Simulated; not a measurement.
## BaS, pressure series

Start from BaS in the rock salt structure (space group Fm-3m, No. 225).

```
BaS
1.0
    0.00000     3.21440     3.21440
    3.21440     0.00000     3.21440
    3.21440     3.21440     0.00000
Ba S
1 1
Direct
  0.00000   0.00000   0.00000
  0.50000   0.50000   0.50000
```

Cell and atoms are relaxed at each pressure.

Computed with PBE (plane waves to 420 eV, PAW, without spin-orbit coupling).

```json
[
 {"P (GPa)": "-2.00", "V (Å³/atom)": "35.052"},
 {"P (GPa)": "-1.01", "V (Å³/atom)": "34.065"},
 {"P (GPa)": "0.30", "V (Å³/atom)": "32.973"},
 {"P (GPa)": "0.70", "V (Å³/atom)": "32.675"},
 {"P (GPa)": "1.49", "V (Å³/atom)": "32.123"},
 {"P (GPa)": "3.00", "V (Å³/atom)": "31.194"},
 {"P (GPa)": "5.00", "V (Å³/atom)": "30.151"},
 {"P (GPa)": "7.49", "V (Å³/atom)": "29.061"},
 {"P (GPa)": "10.01", "V (Å³/atom)": "28.136"}
]
```

A third-order Birch–Murnaghan fit to these points gives V₀ = 33.21 Å³/atom, B₀ = 42 GPa and B₀′ = 4.4. At pressure 10 GPa the volume is 84.7 % of V₀.

Between the base and pressure 5 GPa the gap moves from 2.23 eV to 2.07 eV, a mean slope of -32 meV/GPa.

Load acts through the strain it causes; cell and atoms are relaxed under it. No phonon test of stability was made. Competing high-pressure phases were not computed.

The program is an electronic-structure code.
